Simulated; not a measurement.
Start of a relaxation of Ge/AlAs (001) superlattice on AlAs, mixed-cation interfaces in a 2x1 pattern:

```yaml
crystal:
  lattice:
    - [8.10244, 0.00000, 0.00000]
    - [0.00000, 4.05122, 0.00000]
    - [0.00000, 0.00000, 34.51588]
  atoms:
    - { symbol: Al, position: [0.00000, 0.00000, 0.00000] }
    - { symbol: Ge, position: [0.50000, 0.00000, 0.00000] }
    - { symbol: Ge, position: [0.25000, 0.00000, 0.04185] }
    - { symbol: Ge, position: [0.75000, 0.00000, 0.04185] }
    - { symbol: Ge, position: [0.25000, 0.50000, 0.08370] }
    - { symbol: Ge, position: [0.75000, 0.50000, 0.08370] }
    - { symbol: Ge, position: [0.00000, 0.50000, 0.12555] }
    - { symbol: Ge, position: [0.50000, 0.50000, 0.12555] }
    - { symbol: Ge, position: [0.00000, 0.00000, 0.16740] }
    - { symbol: Ge, position: [0.50000, 0.00000, 0.16740] }
    - { symbol: Ge, position: [0.25000, 0.00000, 0.20926] }
    - { symbol: Ge, position: [0.75000, 0.00000, 0.20926] }
    - { symbol: Ge, position: [0.25000, 0.50000, 0.25111] }
    - { symbol: Ge, position: [0.75000, 0.50000, 0.25111] }
    - { symbol: Ge, position: [0.00000, 0.50000, 0.29296] }
    - { symbol: Ge, position: [0.50000, 0.50000, 0.29296] }
    - { symbol: Ge, position: [0.00000, 0.00000, 0.33481] }
    - { symbol: Ge, position: [0.50000, 0.00000, 0.33481] }
    - { symbol: Ge, position: [0.25000, 0.00000, 0.37666] }
    - { symbol: Ge, position: [0.75000, 0.00000, 0.37666] }
    - { symbol: Ge, position: [0.25000, 0.50000, 0.41851] }
    - { symbol: Ge, position: [0.75000, 0.50000, 0.41851] }
    - { symbol: Ge, position: [0.00000, 0.50000, 0.46036] }
    - { symbol: Ge, position: [0.50000, 0.50000, 0.46036] }
    - { symbol: Al, position: [0.00000, 0.00000, 0.50222] }
    - { symbol: Ge, position: [0.50000, 0.00000, 0.50222] }
    - { symbol: As, position: [0.25000, 0.00000, 0.54370] }
    - { symbol: As, position: [0.75000, 0.00000, 0.54370] }
    - { symbol: Al, position: [0.25000, 0.50000, 0.58518] }
    - { symbol: Al, position: [0.75000, 0.50000, 0.58518] }
    - { symbol: As, position: [0.00000, 0.50000, 0.62666] }
    - { symbol: As, position: [0.50000, 0.50000, 0.62666] }
    - { symbol: Al, position: [0.00000, 0.00000, 0.66814] }
    - { symbol: Al, position: [0.50000, 0.00000, 0.66814] }
    - { symbol: As, position: [0.25000, 0.00000, 0.70963] }
    - { symbol: As, position: [0.75000, 0.00000, 0.70963] }
    - { symbol: Al, position: [0.25000, 0.50000, 0.75111] }
    - { symbol: Al, position: [0.75000, 0.50000, 0.75111] }
    - { symbol: As, position: [0.00000, 0.50000, 0.79259] }
    - { symbol: As, position: [0.50000, 0.50000, 0.79259] }
    - { symbol: Al, position: [0.00000, 0.00000, 0.83407] }
    - { symbol: Al, position: [0.50000, 0.00000, 0.83407] }
    - { symbol: As, position: [0.25000, 0.00000, 0.87555] }
    - { symbol: As, position: [0.75000, 0.00000, 0.87555] }
    - { symbol: Al, position: [0.25000, 0.50000, 0.91704] }
    - { symbol: Al, position: [0.75000, 0.50000, 0.91704] }
    - { symbol: As, position: [0.00000, 0.50000, 0.95852] }
    - { symbol: As, position: [0.50000, 0.50000, 0.95852] }
```

The numbers are results of PBE (plane waves to 420 eV, PAW), not measurements. Spin–orbit coupling is left out. Its k-point mesh 4×8×1, Fermi–Dirac width 0.01 eV.

Held fixed: cell quantities a, b, angles; free forces relaxed under 0.025 eV/Å.

Q: What does it relax into, and how much energy is released?

A: The energy falls by 0.168 eV, and the end has space group Pmm2, which the start had and the run cannot lower.

```yaml
crystal:
  lattice:
    - [8.10244, 0.00000, 0.00000]
    - [0.00000, 4.05122, 0.00000]
    - [0.00000, 0.00000, 34.56181]
  atoms:
    - { symbol: Al, position: [0.00000, 0.00000, 0.99873] }
    - { symbol: Ge, position: [0.50000, 0.00000, 0.00391] }
    - { symbol: Ge, position: [0.24236, 0.00000, 0.04214] }
    - { symbol: Ge, position: [0.75764, 0.00000, 0.04214] }
    - { symbol: Ge, position: [0.25424, 0.50000, 0.08389] }
    - { symbol: Ge, position: [0.74576, 0.50000, 0.08389] }
    - { symbol: Ge, position: [0.00000, 0.50000, 0.12482] }
    - { symbol: Ge, position: [0.50000, 0.50000, 0.12661] }
    - { symbol: Ge, position: [0.00000, 0.00000, 0.16680] }
    - { symbol: Ge, position: [0.50000, 0.00000, 0.16812] }
    - { symbol: Ge, position: [0.24838, 0.00000, 0.20926] }
    - { symbol: Ge, position: [0.75162, 0.00000, 0.20926] }
    - { symbol: Ge, position: [0.24853, 0.50000, 0.25108] }
    - { symbol: Ge, position: [0.75147, 0.50000, 0.25108] }
    - { symbol: Ge, position: [0.00000, 0.50000, 0.29335] }
    - { symbol: Ge, position: [0.50000, 0.50000, 0.29235] }
    - { symbol: Ge, position: [0.00000, 0.00000, 0.33530] }
    - { symbol: Ge, position: [0.50000, 0.00000, 0.33413] }
    - { symbol: Ge, position: [0.25267, 0.00000, 0.37644] }
    - { symbol: Ge, position: [0.74733, 0.00000, 0.37644] }
    - { symbol: Ge, position: [0.24518, 0.50000, 0.41833] }
    - { symbol: Ge, position: [0.75482, 0.50000, 0.41833] }
    - { symbol: Ge, position: [0.00000, 0.50000, 0.46070] }
    - { symbol: Ge, position: [0.50000, 0.50000, 0.45918] }
    - { symbol: Al, position: [0.00000, 0.00000, 0.50004] }
    - { symbol: Ge, position: [0.50000, 0.00000, 0.50138] }
    - { symbol: As, position: [0.24935, 0.00000, 0.54398] }
    - { symbol: As, position: [0.75065, 0.00000, 0.54398] }
    - { symbol: Al, position: [0.25394, 0.50000, 0.58542] }
    - { symbol: Al, position: [0.74606, 0.50000, 0.58542] }
    - { symbol: As, position: [0.00000, 0.50000, 0.62590] }
    - { symbol: As, position: [0.50000, 0.50000, 0.62770] }
    - { symbol: Al, position: [0.00000, 0.00000, 0.66768] }
    - { symbol: Al, position: [0.50000, 0.00000, 0.66894] }
    - { symbol: As, position: [0.24836, 0.00000, 0.70971] }
    - { symbol: As, position: [0.75164, 0.00000, 0.70971] }
    - { symbol: Al, position: [0.24863, 0.50000, 0.75118] }
    - { symbol: Al, position: [0.75137, 0.50000, 0.75118] }
    - { symbol: As, position: [0.00000, 0.50000, 0.79308] }
    - { symbol: As, position: [0.50000, 0.50000, 0.79209] }
    - { symbol: Al, position: [0.00000, 0.00000, 0.83462] }
    - { symbol: Al, position: [0.50000, 0.00000, 0.83348] }
    - { symbol: As, position: [0.25259, 0.00000, 0.87548] }
    - { symbol: As, position: [0.74741, 0.00000, 0.87548] }
    - { symbol: Al, position: [0.24899, 0.50000, 0.91693] }
    - { symbol: Al, position: [0.75101, 0.50000, 0.91693] }
    - { symbol: As, position: [0.00000, 0.50000, 0.95739] }
    - { symbol: As, position: [0.50000, 0.50000, 0.95919] }
```
